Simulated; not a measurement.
**Step by step: formation energy of HfScTaN3 (P3m1) from the elements**

Consider the formation energy of HfScTaN3 (P3m1) from the elements. Reaction: Sc (hcp) + Hf (hcp) + Ta (bcc) + 3/2 N2 (gas) → HfScTaN3 (P3m1). The sign is products less reactants. The value is per atom of the solid.

HfScTaN3 (P3m1), 6 atoms in the cell; this is a structure built by hand that this text hasn't matched to a measured one; metallic (partly filled levels) with PBE. Conventional cell: a = 3.173 Å, b = 3.173 Å, c = 7.748 Å, α = 90.00°, β = 90.00°, γ = 120.00°.

Method: PAW, neutral cells at 0 K with nuclei at rest, on structures from PBE. The program runs with its PAW set soft_1. Other levels take these structures. The lattices are those relaxed with PBE, so at other levels the solids can be strained, which adds to the spread. A dispersion term (D3(BJ), or D4 for r2SCAN) was computed beside these levels and is taken off wherever the name lacks it. Spin-orbit coupling is left out.

Total energies of the cells in eV, at zero smearing width. They compare only within one column; the weights balance every element.

| cell | atoms | weight | r2SCAN | RPBE |
|---|---|---|---|---|
| HfScTaN3 (P3m1) | 6 | +2 | -28984.53465 | -28986.03922 |
| Sc (hcp) | 2 | −1 | -4281.12413 | -4280.31123 |
| Hf (hcp) | 2 | −1 | -31467.58082 | -31469.31912 |
| Ta (bcc) | 1 | −2 | -9945.17116 | -9945.81739 |
| N2 (gas) | 2 | −3 | -769.62317 | -771.51486 |

r2SCAN: 2 × (-28984.53465) − (-4281.12413) − (-31467.58082) − 2 × (-9945.17116) − 3 × (-769.62317) = -21.152 eV; dividing by 12 atoms gives -1.76 eV/atom.

RPBE: 2 × (-28986.03922) − (-4280.31123) − (-31469.31912) − 2 × (-9945.81739) − 3 × (-771.51486) = -16.269 eV; dividing by 12 atoms gives -1.36 eV/atom.

What follows from the r2SCAN value: A formula unit of HfScTaN3 has 6 atoms, so it forms with -1.7627 × 6 = -10.576 eV, or -1020.4 kJ/mol at 96.485 kJ/mol per eV.
